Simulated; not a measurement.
(Al,Ga)(P,As): Al7Ga9As9P7

A 32-atom cell of (Al,Ga)(P,As) started in the zinc blende structure, site fractions Al 0.438, Ga 0.562, P 0.438, As 0.562, short-range order -0.06 among the nearest mixed sites of the first mixed sublattice (0 is random, a negative value favours unlike neighbours), space group P1 at the end.

The mixing enthalpy is taken against the end members in the zinc blende type, relaxed in the same cell and mesh, weighted by the products of the site fractions.

All values below come from PBE (plane waves to 420 eV, PAW). Spin–orbit coupling is left out; PBE gaps are too small against experiment. Its k-point mesh 3×3×3, Fermi–Dirac width 0.01 eV.

```
Quantity                                                                                               Result
----------------------------------------------------------  -------------------------------------------------
volume per atom                                                                                      22.35 Å³
As–Ga bonds (within 1.22 times the sum of covalent radii)        2.474 Å on average, from 2.461 to 2.490 (21)
Ga–P bonds (within 1.22 times the sum of covalent radii)         2.402 Å on average, from 2.387 to 2.416 (15)
Al–As bonds (within 1.22 times the sum of covalent radii)        2.467 Å on average, from 2.457 to 2.483 (15)
Al–P bonds (within 1.22 times the sum of covalent radii)         2.399 Å on average, from 2.387 to 2.407 (13)
mixing enthalpy per site of the first mixed sublattice                                                 16 meV
departure of the mean lattice parameter from Vegard's line  under 0.15 %, inside the noise of the relaxations
PBE gap over the mesh and listed points off it                                                        1.34 eV
```

```xyz
32
Lattice="-5.6323 5.6323 5.6353 5.6323 -5.6312 5.6342 5.6355 5.6344 -5.6343" Properties=species:S:1:pos:R:3 pbc="T T T"
Ga     5.5594     2.8178    -2.8051
Al     5.5903     0.0570     0.0225
Ga     5.6741    -2.7810     2.7864
Al     2.7704     5.6015    -2.8428
Al    -0.0451    -0.0519     0.0362
Al     2.8089     2.8181    -0.0930
Ga     2.8497    -0.0377     2.7867
Al     5.6829     2.7776     2.7857
Al     2.8101    -2.8228     5.7097
Ga     0.0073     5.5504    -0.0122
Ga    -0.0340     2.8520     2.7873
Ga     2.8213     5.6358     2.8333
Al     0.0515     0.0558     5.6689
Ga     2.8140     2.8108     5.6954
Ga    -2.7751     5.6751     2.7894
Ga    -2.7728     2.8562     5.6706
As     1.4095    -1.4182     4.2449
P      7.0428     1.3839     1.4045
P      1.4130     4.2172    -1.4401
As    -1.4187     1.3957     4.2180
As     1.4078     1.4079     1.3767
As     4.2400     4.2123     1.3794
As     4.2404     1.3968     4.2310
As    -4.2103     4.2350     4.2171
P     -1.4194     4.2339     1.4055
As     1.3906     7.0420     1.4079
As     1.3823     4.2383     4.2602
As     4.2401    -4.1989     4.2464
P      1.4302     1.4285     7.0644
P      4.1899     4.2180    -4.2010
P      4.2127     1.4101    -1.4149
P      4.2609    -1.3922     1.4044
```
